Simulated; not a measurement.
```xyz
54
Lattice="-0.0183 9.0810 9.0854 9.0805 -0.0190 9.0860 9.0796 9.0807 -0.0181" Properties=species:S:1:pos:R:3 pbc="T T T"
In     0.0178     0.0345    -0.0187
Al     3.0030     3.0238    -0.0263
Al     6.0293     6.0324    -0.0080
In     3.0253     0.0140     2.9981
In     6.0514     3.0522     2.9991
In     9.0724     6.0084     3.0106
In     6.0761    -0.0389     6.0600
Al     9.1412     2.9918     6.0513
In    12.1266     5.9826     6.0483
Al    -0.0051     3.0439     3.0049
In     3.0271     6.0325     3.0049
In     6.0296     9.0944     3.0181
In     2.9940     3.0237     6.0316
In     6.0499     6.0499     6.0401
In     9.0701     9.0968     6.0211
In     6.0708     3.0303     9.1256
In     9.0727     5.9742     9.0946
In    12.1296     9.0680     9.0902
In    -0.0339     6.0566     6.0381
Al     2.9930     9.1396     6.0542
In     6.0031    12.1227     6.0281
In     3.0283     6.0516     9.1051
In     5.9914     9.0711     9.0735
In     9.0666    12.1302     9.0902
Al     6.0383     5.9909    12.1121
In     9.0848     9.0882    12.1550
Al    12.0912    12.0916    12.1452
As     1.5125     1.6763     1.5118
As     4.5281     4.5332     1.3434
As     7.4868     7.4897     1.4220
As     4.5500     1.5104     4.5411
As     7.6522     4.4452     4.6239
As    10.6002     7.5547     4.5264
As     7.6436     1.5856     7.4893
As    10.5947     4.3692     7.5643
As    13.6980     7.4728     7.6366
As     1.4239     4.4696     4.4586
As     4.4460     7.6512     4.6186
As     7.6368    10.6821     4.4457
As     4.5341     4.5276     7.5679
As     7.5682     7.5616     7.5707
As    10.5880    10.5904     7.5685
As     7.5655     4.5240    10.7615
As    10.5814     7.5551    10.5946
As    13.5334    10.6689    10.6739
As     1.5787     7.6430     7.4908
As     4.3683    10.5996     7.5675
As     7.4727    13.6997     7.6343
As     4.6097     7.4762    10.6863
As     7.5517    10.5827    10.5917
As    10.6685    13.5332    10.6717
As     7.4688     7.4680    13.5373
As    10.6619    10.6604    13.7013
As    13.6028    13.6018    13.4586
```

The mixing enthalpy is taken against the end members in the zinc blende type, relaxed in the same cell and mesh.

All values below come from PBE (plane waves to 420 eV, PAW). Spin–orbit coupling is left out; PBE gaps are too small against experiment. Its k-point mesh 2×2×2 shifted by 0.5, 0.5, 0.5, Fermi–Dirac width 0.01 eV.

**Question.** Give the composition and order of this alloy cell, and its volume, bond lengths, mixing enthalpy and gap.

**Answer.** A 54-atom cell of (Al,In)As started in the zinc blende structure, site fractions Al 0.259, In 0.741, short-range order -0.06 among the nearest mixed sites of the first mixed sublattice (0 is random, a negative value favours unlike neighbours), space group P1 at the end.
```
Quantity                                                                                                Value
----------------------------------------------------------  -------------------------------------------------
volume per atom                                                                                      27.83 Å³
As–In bonds (within 1.22 times the sum of covalent radii)        2.665 Å on average, from 2.630 to 2.714 (80)
Al–As bonds (within 1.22 times the sum of covalent radii)        2.515 Å on average, from 2.488 to 2.552 (28)
mixing enthalpy per site of the mixed sublattice                                                       25 meV
departure of the mean lattice parameter from Vegard's line  under 0.15 %, inside the noise of the relaxations
PBE gap over the mesh and listed points off it                                            closed or nearly so
```
